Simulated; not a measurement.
The slab is Si(100) 2x1 dimer surface, one row of 4 dimers, 5 layers, bottom layer H-capped and fixed, every top atom capped by H; cell 7.7 x 15.3 Å; about 5 Å thick over the host's atoms, 24 atoms held; the lower dihydride is canted and the layers over it are shifted sideways by a few tenths of an Å, alike in all states. Level of theory: PBE-D3(BJ) (plane waves to 420 eV, PAW). k mesh 2 x 1 x 1. The slab states were run without spin polarisation. No Hubbard U. Results hold for this slab, coverage and mesh. No zero-point or entropy terms are included. Each state was relaxed from one prepared geometry.

End state of this step: H2O attacks the fragment of TiCl4 (once exchanged) and HCl forms. Atoms near the product:

```csv
atom,x (Å),y (Å),z (Å)
H(30),1.113,4.432,9.005
H(31),4.604,4.422,9.009
H(61),1.196,8.276,9.028
Ti(a0),5.274,8.454,9.892
Cl(a2),2.199,6.047,11.439
Cl(a3),6.631,10.183,9.818
Cl(a4),6.294,6.534,10.131
O(b0),3.892,8.675,11.039
H(b1),2.867,7.168,11.327
H(b2),3.502,9.465,11.447
```

### Question
What energy does it take to move HCl into the gas, one a cell, with the surface relaxed behind it, and what are its closest contacts before it leaves?

### Answer
0.26 eV. Its closest contacts to the rest of the cell: H(b1)...O(b0) 1.85 Å, H(b1)...H(b2) 2.39 Å, H(b1)...H(61) 3.05 Å.
